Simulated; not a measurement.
zinc blende HgS, (110) cell, strained to CdSe (HgS held in this type, which need not be the stable form; held in plane at the lattice of CdSe): strain +3.42 and +3.39 % in plane, -3.04 % along the normal after relaxing.

```xyz
4
Lattice="4.3817 0.0000 0.0000 0.0000 6.1948 0.0000 0.0000 0.0000 4.1081" Properties=species:S:1:pos:R:3 pbc="T T T"
Hg     0.0000     0.0415     0.0000
S      2.1908     1.5072     0.0000
Hg     2.1908     3.1389     2.0540
S      0.0000     4.6046     2.0540
```

Levels used, each named beside its values: PBE (plane waves to 420 eV, PAW); PBE with spin-orbit coupling (plane waves to 420 eV, PAW); HSE06 (plane waves to 420 eV, PAW). Geometries and values that name no level are of the first. Values not marked SOC have no spin–orbit coupling. Its k-point mesh 7×5×8, Fermi–Dirac width 0.01 eV. HSE06 ran on meshes of its own (5×3×5); its edges and gaps are taken over the mesh and over extra points off it, mostly where PBE has its edges.

All levels ran on one geometry.

```csv
level,mesh,gap (eV),valence edge over the mean potential (eV),conduction edge (eV)
PBE,7×5×8,under 0.05,–,–
HSE06,5×3×5,[?],[?],[?]
PBE+SOC,7×5×8,under 0.05,–,–
```

Problem. Complete the blanks.

Solution. 
- HSE06, gap (eV): 0.14
- HSE06, valence edge over the mean potential (eV): 1.17
- HSE06, conduction edge (eV): 1.31
